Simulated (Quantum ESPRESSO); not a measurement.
**Quick settings and what they miss: SiC (F-43m, 2 atoms in the cell)**

Self-consistent single point.

```xyz
2
Lattice="0.0000 2.2247 2.2247 2.2247 0.0000 2.2247 2.2247 2.2247 0.0000" Properties=species:S:1:pos:R:3 pbc="T T T"
Si     1.1123     1.1123     1.1123
C      0.0000     0.0000     0.0000
```

Method: PBE, PSlibrary PAW (PBE) pseudopotentials (plane waves; Quantum ESPRESSO).

Base settings: ecutwfc = 50 Ry; ecutrho = 400 Ry; occupations = fixed; potentials = {Si: Si.pbe-n-kjpaw_psl.1.0.0.UPF, C: C.pbe-n-kjpaw_psl.1.0.0.UPF}; K_POINTS = automatic 9 9 9 0 0 0; nbnd = 8; conv_thr = 1e-08 Ry; mixing_beta = 0.7.

Tight run (finer mesh or higher cutoff; not a proven limit): ecutwfc: 50 Ry → 70 Ry; ecutrho: 400 Ry → 560 Ry; conv_thr: 1e-08 Ry → 7.3e-11 Ry; K_POINTS: automatic 9 9 9 0 0 0 → automatic 13 13 13 0 0 0. It gave top of the valence band (on the code's own zero) 8.70 eV; gap on the k-point mesh 1.48 eV; pressure -9.13 GPa.

Quick runs, as changes from the base:
- A: the base itself
- B: ecutwfc: 50 Ry → 35 Ry; ecutrho: 400 Ry → 280 Ry; K_POINTS: automatic 9 9 9 0 0 0 → automatic 8 8 8 0 0 0
- C: ecutwfc: 50 Ry → 30 Ry; ecutrho: 400 Ry → 240 Ry; occupations: fixed → smearing; nbnd: 8 → default; conv_thr: 1e-08 Ry → 7.3e-05 Ry; K_POINTS: automatic 9 9 9 0 0 0 → automatic 3 3 3 0 0 0; smearing: default → fermi-dirac; degauss: default → 0.019992 Ry
- D: K_POINTS: automatic 9 9 9 0 0 0 → automatic 4 4 4 0 0 0
- E: ecutwfc: 50 Ry → 25 Ry; ecutrho: 400 Ry → 225 Ry; pseudopotentials: {Si: Si.pbe-n-kjpaw_psl.1.0.0.UPF, C: C.pbe-n-kjpaw_psl.1.0.0.UPF} → {Si: Si.pz-n-kjpaw_psl.1.0.0.UPF, C: C.pz-n-kjpaw_psl.1.0.0.UPF}; K_POINTS: automatic 9 9 9 0 0 0 → automatic 2 2 2 0 0 0 [LDA (PZ)]
- F: ecutwfc: 50 Ry → 25 Ry; ecutrho: 400 Ry → 225 Ry; occupations: fixed → smearing; nbnd: 8 → default; pseudopotentials: {Si: Si.pbe-n-kjpaw_psl.1.0.0.UPF, C: C.pbe-n-kjpaw_psl.1.0.0.UPF} → {Si: Si.pz-n-kjpaw_psl.1.0.0.UPF, C: C.pz-n-kjpaw_psl.1.0.0.UPF}; K_POINTS: automatic 9 9 9 0 0 0 → automatic 8 8 8 0 0 0; smearing: default → fermi-dirac; degauss: default → 0.019992 Ry [LDA (PZ)]

Energies are extrapolated to zero smearing width, which holds to low order in the width alone (under cold and Methfessel-Paxton smearing the free energy itself is taken).

Dashes: energy of E, F, another energy zero; gap of F, none read under its wide smearing, which is no sign of a metal.

Gaps are read on each run's own mesh. The conduction band of this phase has its minimum at X, which the even meshes hold and the odd ones (3, 9 and 13, so the tight run too) miss. The tight run's gap is thus somewhat too wide, and the negative gap differences of B and D are no sign of a worse gap.

† marks runs with another functional, U, potentials or spin treatment: their distance from the tight run is not a convergence error alone.

The count of work is k-points × plane waves × bands × iterations; it is no time. 

The starting cell comes from a database of computed structures (which also holds hypothetical and non-ambient phases and stackings), without a prior relaxation at this level. Its lattice was rescaled by a random factor within 2.5 % of one. In the base run, with a pressure of about -9 GPa the cell is away from its equilibrium volume at this level.

```tsv
run	energy less tight (meV/atom)	pressure less tight (GPa)	gap on the mesh less tight (eV)	count of work / tight
A	2.8	0.00	0.069	0.19
B	14.5	-1.08	-0.067	0.090
C	300.7	-1.99	0.961	0.0061
D	64.2	0.30	-0.111	0.042
E†	–	-7.88	-0.643	0.0058
F†	–	-15.10	–	0.056
```

Among the runs at the tight run's level, the energy misses run from 2.8 to 300.7 meV/atom.

Left out of this page: 1 run of the series outside the window shown, repeating another row's setting, or not comparable.
